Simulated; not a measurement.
A periodic model of liquid or glassy (it is in mid-quench) Al30O33N8: The frame is taken from the quench, at a set temperature of 2320 K (mean kinetic temperature of the ramp that ends there 2229 K), run with the CHGNet potential and a short-range wall. O and N atoms were pushed apart under 1.9 Å during the dynamics, to hinder bonds among them. The volume is set by the preparation, not predicted. It is a model cell: composition and starting density were chosen by hand, and all elements were melted together. The stretch lasted under a few ps.

```yaml
crystal:
  lattice:
    - [9.10475, 0.00000, 0.00000]
    - [0.00000, 9.10475, 0.00000]
    - [0.00000, 0.00000, 9.10475]
  atoms:
    - { symbol: Al, position: [0.35125, 0.59579, 0.13253] }
    - { symbol: Al, position: [0.90757, 0.95398, 0.32800] }
    - { symbol: Al, position: [0.53179, 0.26570, 0.63690] }
    - { symbol: Al, position: [0.15964, 0.78534, 0.48142] }
    - { symbol: Al, position: [0.56731, 0.27909, 0.32438] }
    - { symbol: Al, position: [0.81174, 0.37771, 0.68431] }
    - { symbol: Al, position: [0.52472, 0.55085, 0.50193] }
    - { symbol: Al, position: [0.09099, 0.26046, 0.71178] }
    - { symbol: Al, position: [0.37319, 0.77189, 0.70628] }
    - { symbol: Al, position: [0.71506, 0.70473, 0.21888] }
    - { symbol: Al, position: [0.67670, 0.83606, 0.80226] }
    - { symbol: Al, position: [0.05012, 0.68068, 0.14558] }
    - { symbol: Al, position: [0.27805, 0.09289, 0.86677] }
    - { symbol: Al, position: [0.94452, 0.60082, 0.44717] }
    - { symbol: Al, position: [0.24728, 0.47117, 0.32859] }
    - { symbol: Al, position: [0.94441, 0.60847, 0.79882] }
    - { symbol: Al, position: [0.66063, 0.05744, 0.17054] }
    - { symbol: Al, position: [0.27931, 0.52908, 0.75423] }
    - { symbol: Al, position: [0.94428, 0.26216, 0.38676] }
    - { symbol: Al, position: [0.80866, 0.36675, 0.08653] }
    - { symbol: Al, position: [0.10208, 0.85216, 0.89569] }
    - { symbol: Al, position: [0.90936, 0.98229, 0.67703] }
    - { symbol: Al, position: [0.44714, 0.85428, 0.99750] }
    - { symbol: Al, position: [0.58001, 0.20499, 0.98155] }
    - { symbol: Al, position: [0.99826, 0.12070, 0.01740] }
    - { symbol: Al, position: [0.28154, 0.14111, 0.51867] }
    - { symbol: Al, position: [0.19716, 0.96114, 0.24808] }
    - { symbol: Al, position: [0.17310, 0.38107, 0.97640] }
    - { symbol: Al, position: [0.60275, 0.97393, 0.49260] }
    - { symbol: Al, position: [0.56718, 0.52331, 0.91960] }
    - { symbol: O, position: [0.97745, 0.32629, 0.00568] }
    - { symbol: O, position: [0.88629, 0.54954, 0.61480] }
    - { symbol: O, position: [0.65015, 0.39408, 0.50520] }
    - { symbol: O, position: [0.74278, 0.21064, 0.28769] }
    - { symbol: O, position: [0.17094, 0.54448, 0.17103] }
    - { symbol: O, position: [0.66012, 0.28026, 0.79181] }
    - { symbol: O, position: [0.06808, 0.90638, 0.07855] }
    - { symbol: O, position: [0.41163, 0.43786, 0.63984] }
    - { symbol: O, position: [0.70007, 0.97847, 0.66042] }
    - { symbol: O, position: [0.47477, 0.07418, 0.87317] }
    - { symbol: O, position: [0.28632, 0.97755, 0.43206] }
    - { symbol: O, position: [0.94180, 0.44613, 0.32653] }
    - { symbol: O, position: [0.90369, 0.81774, 0.79378] }
    - { symbol: O, position: [0.20211, 0.27172, 0.40102] }
    - { symbol: O, position: [0.21923, 0.18228, 0.03580] }
    - { symbol: O, position: [0.30584, 0.80433, 0.14819] }
    - { symbol: O, position: [0.27587, 0.17918, 0.70825] }
    - { symbol: O, position: [0.78188, 0.16524, 0.04378] }
    - { symbol: O, position: [0.07262, 0.65677, 0.94797] }
    - { symbol: O, position: [0.79706, 0.56887, 0.10944] }
    - { symbol: O, position: [0.42524, 0.50589, 0.28477] }
    - { symbol: O, position: [0.29645, 0.89141, 0.87403] }
    - { symbol: O, position: [0.97671, 0.92400, 0.51164] }
    - { symbol: O, position: [0.18590, 0.59724, 0.45382] }
    - { symbol: O, position: [0.65975, 0.91324, 0.98666] }
    - { symbol: O, position: [0.63098, 0.36748, 0.03573] }
    - { symbol: O, position: [0.01912, 0.09258, 0.26350] }
    - { symbol: O, position: [0.53682, 0.66738, 0.09978] }
    - { symbol: O, position: [0.34460, 0.50961, 0.95183] }
    - { symbol: O, position: [0.51605, 0.15031, 0.16971] }
    - { symbol: O, position: [0.77733, 0.51030, 0.85616] }
    - { symbol: O, position: [0.71177, 0.64906, 0.39731] }
    - { symbol: O, position: [0.44233, 0.73345, 0.50226] }
    - { symbol: N, position: [0.51192, 0.17325, 0.47146] }
    - { symbol: N, position: [0.12091, 0.42960, 0.78591] }
    - { symbol: N, position: [0.03564, 0.05127, 0.81668] }
    - { symbol: N, position: [0.01203, 0.77395, 0.31408] }
    - { symbol: N, position: [0.91659, 0.22980, 0.59629] }
    - { symbol: N, position: [0.71190, 0.94071, 0.32280] }
    - { symbol: N, position: [0.52345, 0.70286, 0.78723] }
    - { symbol: N, position: [0.19046, 0.70721, 0.71967] }
```

These are PBE, scalar-relativistic without spin-orbit coupling (plane waves to 420 eV, PAW) values and carry that method's errors. Sampling: the zone centre alone; Fermi-Dirac width 0.1 eV; no spin polarisation.

Problem. What static pressure (without the ions' kinetic part) does the frame have on this sampling and cutoff?

Solution. 4.78 GPa

Problem. Which atoms bear the largest forces, and how large is the r.m.s. force component?

Solution. Al17 (9.00 eV/Å along [0.87, -0.48, 0.09]), Al15 (7.67 eV/Å along [-0.51, -0.53, 0.68]), N64 (7.27 eV/Å along [-0.52, -0.79, 0.34]), O60 (7.01 eV/Å along [-0.90, 0.42, -0.15]), O56 (6.91 eV/Å along [-0.67, 0.72, 0.18]), Al1 (5.76 eV/Å along [0.60, 0.73, -0.31]), Al24 (5.38 eV/Å along [0.05, -0.55, -0.83]), N70 (4.89 eV/Å along [0.69, -0.25, 0.68]). The r.m.s. component is 1.97 eV/Å.
